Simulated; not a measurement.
Cell A: TiN (rock salt, Fm-3m), 2 atoms in the cell; spin state with PBE: run without spin, k-point mesh 14×14×14 on the run's own vectors.
```xyz
2
Lattice="0.0000 2.1234 2.1234 2.1234 0.0000 2.1234 2.1234 2.1234 0.0000" Properties=species:S:1:pos:R:3 pbc="T T T"
Ti     0.0000     0.0000     0.0000
N      2.1234     2.1234     2.1234
```

Cell B: TiO2 (rutile, P4₂/mnm), 6 atoms in the cell; spin state with PBE: run without spin, k-point mesh 12×8×8 on the run's own vectors.
```
CELL_PARAMETERS angstrom
      0.00000     0.00000     2.96367
      4.64356     0.00000     0.00000
      0.00000     4.64356     0.00000
ATOMIC_POSITIONS crystal
  Ti 0.00000 0.50000 0.50000
  Ti 0.50000 0.00000 0.00000
  O  0.50000 0.69488 0.69488
  O  0.50000 0.30512 0.30512
  O  0.00000 0.80512 0.19488
  O  0.00000 0.19488 0.80512
```

Cell C: Ru (hcp, P6₃/mmc), 2 atoms in the cell; spin state with PBE: run without spin, k-point mesh 30×30×14 on the run's own vectors.
Space group P6₃/mmc (No. 194); a = b = 2.722 Å, c = 4.294 Å, α = β = 90.00°, γ = 120.00°

```csv
atom,site,symmetry,x,y,z
Ru,2c,-6m2,0.3333,0.6667,0.2500
```

All numbers come from an electronic-structure code, plane waves with PAW, its PAW set soft_1, cutoff 500 eV. The structures are at rest with PBE; other levels are single points on them. Neutral cells; Fermi-Dirac smearing of at most 0.10 eV in the solids, energies taken to zero width. The lattices are those relaxed with PBE, so at other levels the solids can be strained. No structure search was made; lower ones may exist. No Hubbard U is applied. The runs are scalar-relativistic, without spin-orbit coupling. A dispersion term ran beside these levels; it doesn't touch the electrons. Both spins, broadened by a Gaussian of 0.2 eV on the run's mesh.

### Question
Put the candidates in order of density of states at the Fermi level (states/eV per atom), lowest first, for r2SCAN.

### Answer
B (0 (gapped)), A (0.44), C (0.81)
